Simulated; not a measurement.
The reference is TiB2 (space group P6/mmm, No. 191; a = 3.032 Å, c = 3.224 Å; relaxed with 0.1 eV smearing). Axes: x lies along a and z along c of the hexagonal cell.

Computed with plane-wave PAW DFT at the PBE level (unnamed code 420 eV), no spin-orbit coupling.

For the base:

* **Shortest interatomic distance**: 1.751 Å
* **Band gap**: zero

The change: uniaxial strain ε_xx = +2.50 %, all other strain components held at zero, atoms relaxed at fixed cell.

Q: Estimate the effect on the shortest interatomic distance.

A: The shortest interatomic distance grows by 0.004 Å, from 1.751 Å to 1.755 Å.

Q: What does the calculation give for the stress after the change?

A: The stress (xx, yy, zz, yz, xz, xy; compression positive) is (-15.1, -1.5, -2.3, 0.0, 0.0, 0.0) GPa.

Q: What happens to the energy relative to the base?

A: The energy grows by 10 meV/atom.

Q: Estimate the effect on the band gap.

A: The band gap stays zero.

Stability against distortions was not tested. The final runs are not spin-polarised.
